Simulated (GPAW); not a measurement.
GPAW 25.7.0, DFT, PBE, plane waves, PAW datasets of gpaw-data 1.0.1: wurtzite AlN, atoms displaced, 4 atoms. Basis and mesh were picked for this test and aren't claimed converged.

```yaml
cell: 3.11, 3.11, 4.98 Å; 90, 90, 120°
distance_to_the_nearest_atom: 1.87 to 1.88 Å
task: scf
mode.name: pw
mode.ecut: 500 eV
xc: PBE
k mesh: 8×8×4
kpts.gamma: true
occupations.name: fermi-dirac
occupations.width: 0.001 eV
convergence.density (electrons an electron): 1e-05
maxiter: 150
parallel.augment_grids: true
eigensolver.name: dav (default)
eigensolver.niter: 2 (default)
mixer.backend: pulay (default)
mixer.method: separate (default)
mixer.beta: 0.05 (default)
mixer.nmaxold: 5 (default)
mixer.weight: 50 (default)
convergence.eigenstates (eV² an electron): 4e-08 (default)
convergence.energy (eV an electron): 0.0005 (default)
k-points after symmetry: 132
bands: 14
electrons: 16
plane_waves: 1087
coarse_grid: 18*18*27
symmetry_operations: 1
```

Hardware: AMD EPYC (Zen 5), 96 cores on 1 socket, no SMT, 12 L3 cache groups; 94 cores' worth of CPU time may be used.

Wall times, medians of two to five repeats, each run alone on the node (launch to exit). Processes are pinned to neighbouring cores unless said otherwise. The build: conda-forge: Open MPI, OpenMP, OpenBLAS, FFTW, ScaLAPACK, ELPA; another build can shift the numbers. Scratch files lie in a memory file system.

All on 8 ranks. Base settings, kept where nothing else is said: parallel.kpt = 8, parallel.band = 1, parallel.domain = 1, parallel.sl_auto = false. The candidates, on 8 cores each, agree within 1.0 meV/atom in energy, 10 meV/Å in forces (largest component):
A. parallel.kpt = 1, parallel.band = 8
B. the base settings
C. parallel.kpt = 2, parallel.domain = 4
D. parallel.sl_auto = true

### Question
Which would you take for the shortest time to solution?

### Answer
B and D, at 5.4 s to 5.5 s, level within 8 % or the scatter of repeats. At the other end A takes 2.5× as long.

```json
[
 {"candidate": "B", "wall time": "5.4 s", "repeats": "3 runs within 1 %", "SCF iterations": "20"},
 {"candidate": "D", "wall time": "5.5 s", "repeats": "3 runs within 1 %", "SCF iterations": "20"},
 {"candidate": "C", "wall time": "7.1 s", "repeats": "2 runs within 1 %", "SCF iterations": "20"},
 {"candidate": "A", "wall time": "13 s", "repeats": "2 runs within 1 %", "SCF iterations": "20"}
]
```

From the slowest to the fastest: The largest move is in the band solver (Davidson, Orthonormalize): 8.3 s to 2.4 s.
